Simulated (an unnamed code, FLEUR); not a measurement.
A FLEUR input for a self-consistent single point of a sheet of TiSe2 (3 atoms in the cell) (DFT, PBE, all-electron FLAPW (FLEUR, film geometry), scalar-relativistic valence):

Input of the input generator:

```
TiSe2 FLAPW
&input film=t /
6.6966172075 0.0000003776 0.0000000000
-3.3483089307 5.7994404323 0.0000000000
0.0000000000 0.0000000000 14.5005266139 11.5005266139
1.0
1.0 1.0 1.0

3
22 0.0187840000 0.0023940000 -0.1371874432
34 0.3435160000 0.6496190000 2.7502633069
34 0.6377010000 0.3479880000 -2.7502633069

&comp jspins=1 /
&kpt div1=6 div2=6 div3=1 gamma=t /
&end /
```

```xml
<?xml version="1.0" encoding="UTF-8" standalone="no"?>
<fleurInput fleurInputVersion="0.39">
   <comment>
      TiSe2 FLAPW                                                                                         
   </comment>
   <calculationSetup>
      <cutoffs Kmax="3.9" Gmax="11.7" GmaxXC="11.7" numbands="0"/>
      <scfLoop itmax="80" minDistance="0.00001" maxIterBroyd="25" imix="Anderson" alpha="0.05" precondParam="0.8" spinf="2.0"/>
      <coreElectrons ctail="T" frcor="F" kcrel="0" coretail_lmax="0"/>
      <xcFunctional name="pbe" relativisticCorrections="F"/>
      <magnetism jspins="1"/>
      <soc l_soc="F" theta="0.0" phi="0.0" spav="F"/>
      <expertModes spex="0" secvar="F"/>
      <geometryOptimization l_f="T" forcealpha="1.0" forcemix="BFGS" epsdisp="0.00001" epsforce="0.00001"/>
      <ldaU l_linMix="F" mixParam="0.05" spinf="1.0"/>
   </calculationSetup>
   <cell>
      <bzIntegration valenceElectrons="44.0" mode="gauss" fermiSmearingEnergy="0.00183747">
         <kPointListSelection listName="default-1"/>
         <!-- k-points included here -->
         <xi:include xmlns:xi="http://www.w3.org/2001/XInclude" href="kpts.xml"> </xi:include>
      </bzIntegration>
      <!-- symmetry operations included here -->
      <xi:include xmlns:xi="http://www.w3.org/2001/XInclude" href="sym.xml"> </xi:include>
      <filmLattice scale="1.0" dVac="11.9200" dTilda="14.4200">
         <bravaisMatrixFilm>
            <row-1>    6.6966172075000001     0.0000003776000000</row-1>
            <row-2>   -3.3483089307000000     5.7994404322999999</row-2>
         </bravaisMatrixFilm>
         <vacuumEnergyParameters vacuum="1" spinUp="-.25" spinDown="-.25"/>
         <vacuumEnergyParameters vacuum="2" spinUp="-.25" spinDown="-.25"/>
      </filmLattice>
   </cell>
   <atomSpecies>
      <species name="Titanium (Ti)" element="Ti" atomicNumber="22">
         <mtSphere radius="2.05" gridPoints="707" logIncrement="0.017"/>
         <atomicCutoffs lmax="8" lnonsphr="6"/>
         <electronConfig flipSpins="F">
            <coreConfig>(1s1/2) (2s1/2) (2p1/2) (2p3/2)</coreConfig>
            <valenceConfig>(3s1/2) (3p1/2) (3p3/2) (4s1/2) (3d3/2) (3d5/2)</valenceConfig>
            <stateOccupation state="(3d3/2)" spinUp="0.4" spinDown="0.4"/>
            <stateOccupation state="(3d5/2)" spinUp="0.6" spinDown="0.6"/>
         </electronConfig>
         <energyParameters s="4" p="4" d="3" f="4"/>
         <lo type="SCLO" l="0" n="3" eDeriv="0"/>
         <lo type="SCLO" l="1" n="3" eDeriv="0"/>
      </species>
      <species name="Selenium (Se)" element="Se" atomicNumber="34">
         <mtSphere radius="2.05" gridPoints="707" logIncrement="0.018"/>
         <atomicCutoffs lmax="8" lnonsphr="6"/>
         <electronConfig flipSpins="F">
            <coreConfig>(1s1/2) (2s1/2) (2p1/2) (2p3/2) (3s1/2) (3p1/2) (3p3/2)</coreConfig>
            <valenceConfig>(4s1/2) (3d3/2) (3d5/2) (4p1/2) (4p3/2)</valenceConfig>
            <stateOccupation state="(4p1/2)" spinUp="0.6666666666667" spinDown="0.6666666666667"/>
            <stateOccupation state="(4p3/2)" spinUp="1.3333333333333" spinDown="1.3333333333333"/>
         </electronConfig>
         <energyParameters s="4" p="4" d="3" f="4"/>
         <lo type="HELO" l="2" n="4" eDeriv="0"/>
      </species>
   </atomSpecies>
   <atomGroups>
      <atomGroup species="Titanium (Ti)">
         <filmPos label="                   1">.0187840000 .0023940000 -.1371874432</filmPos>
         <force calculate="T" relaxXYZ="TTT"/>
      </atomGroup>
      <atomGroup species="Selenium (Se)">
         <filmPos label="                   2">.3435160000 -.3503810000 2.7502633069</filmPos>
         <force calculate="T" relaxXYZ="TTT"/>
      </atomGroup>
      <atomGroup species="Selenium (Se)">
         <filmPos label="                   3">-.3622990000 .3479880000 -2.7502633069</filmPos>
         <force calculate="T" relaxXYZ="TTT"/>
      </atomGroup>
   </atomGroups>
   <output dos="F" band="F" slice="F">
      <checks vchk="F" cdinf="F"/>
      <bandDOS minEnergy="-.5*Htr" maxEnergy="0.5*Htr" sigma="0.015" storeEVData="T"/>
      <vacuumDOS vacdos="F" integ="F" star="F" nstars="0" locx1="0.0" locy1="0.0" locx2="0.0" locy2="0.0" nstm="0" tworkf="0.0"/>
      <unfoldingBand unfoldBand="F" supercellX="1" supercellY="1" supercellZ="1"/>
      <plotting iplot="0" polar="F">
         <plot TwoD="T" vec1="  1.0  0.0  0.0" vec2="  0.0  1.0  0.0" vec3="  0.0  0.0  1.0" zero="  0.0  0.0 -0.5" file="plot"/>
      </plotting>
      <chargeDensitySlicing numkpt="0" minEigenval="0.0" maxEigenval="0.0" nnne="0" pallst="F"/>
      <specialOutput eonly="F"/>
      <magneticCircularDichroism mcd="F" energyLo="-10.0" energyUp="0.0"/>
   </output>
  <!-- We include the file relax.xml here to enable relaxations (see documentation) -->
  <xi:include xmlns:xi="http://www.w3.org/2001/XInclude" href="relax.xml"> <xi:fallback/> </xi:include>
</fleurInput>
```

Problem. Give the unnamed-code input for the same structure, mesh, smearing and functional.

Solution. One input that does it (others would too):

Unnamed-code input:
```yaml
crystal:
  lattice:
    - [3.543697, 0.000000, 0.000000]
    - [-1.771849, 3.068932, 0.000000]
    - [0.000000, 0.000000, 16.940023]
  atoms:
    - { symbol: Ti, position_ang: [0.062323, 0.007347, 8.421614] }
    - { symbol: Se, position_ang: [0.066290, 1.993637, 9.949587] }
    - { symbol: Se, position_ang: [1.643237, 1.067952, 7.038834] }
basis:
  ecutwfc: 420.0
kpoints:
  mp_grid: { grid: [6, 6, 1] }
hamiltonian:
  xc: pbe
  pseudopotentials: { paw: { folder: ./paw }, kind: paw }
scf:
  occupations: { method: gaussian, width: 0.05 }
output:
  forces: true
  eigenvalues: true
  stress: true
```

Basis settings and potentials, where a program has them, do not carry over. This input uses DFT, PBE, plane waves, PAW files.

The starting cell was generated: these elements placed on a structure prototype, without a prior relaxation; it need not be a known phase or ordering of this composition. Its atoms were displaced at random. For this run, on top of that: lattice scaled in the plane by 0.98.
